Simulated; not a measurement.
Band offsets of CaTiO3 less BaTiO3 at a (001) junction, both in the cubic perovskite type (BaTiO3 and CaTiO3 held in this type, which need not be the stable form; untilted and non-polar, as the cell's symmetry holds it, where a distortion can lie lower) on the lattice of SrTiO3, plain interfaces, from a 4/4 superlattice relaxed at PBE. Every level ran on that geometry; hybrids on coarser meshes.

Values marked by level come from PBE (plane waves to 420 eV, PAW); HSE06 (plane waves to 420 eV, PAW). Geometries and values that name no level are of the first. Spin–orbit coupling is left out; the runs are not spin-polarised; PBE gaps are too small against experiment. Its k-point mesh 6×6×1, Fermi–Dirac width 0.01 eV. HSE06 ran on meshes of its own (5×5×5, 4×4×1); its edges and gaps are taken over the mesh and over extra points off it, mostly where PBE has its edges.

```tsv
level	valence offset (eV)	conduction offset (eV)	alignment
PBE	+0.12	–	–
HSE06 edges, PBE line-up	…	…	…
HSE06	…	…	–
```

**Question.** Fill in the missing entries.

**Answer.** 
- HSE06 edges, PBE line-up, valence offset (eV): +0.18
- HSE06 edges, PBE line-up, conduction offset (eV): +0.29
- HSE06 edges, PBE line-up, alignment: type II
- HSE06, valence offset (eV): +0.17
- HSE06, conduction offset (eV): +0.28

Against the last row, PBE's valence offset differs by -0.05 eV (PBE less that row).
